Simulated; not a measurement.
The reference is MgTe in the zinc blende structure (space group F-43m, No. 216; a = 6.509 Å). Axes: x, y, z lie along the cube axes.

Now apply this change: biaxial strain −1.67 %, plane normal [111], relaxed out of plane (Cartesian); in-plane vectors clamped, the third vector and the atoms free.

Method: PBE, PAW, 420 eV (without spin-orbit coupling).

Task: Give the band edges at the high-symmetry points of the new zone, measured from its valence-band maximum.

Result: 
```
point  valence edge (eV)  conduction edge (eV)
-----  -----------------  --------------------
Γ                   0.00                  2.34
T                  -0.38                  3.31
H₂                 -1.50                  4.49
H₀                 -1.50                  4.49
L                  -0.46                  3.11
S₀                 -1.07                  3.33
S₂                 -1.07                  3.33
F                  -1.15                  2.78
```

The gap is 2.34 eV, direct at Γ.

With Te present, leaving out spin-orbit coupling can change the band edges. Stability against distortions was not tested. Labels are those of the standard path for the cell's own space group.
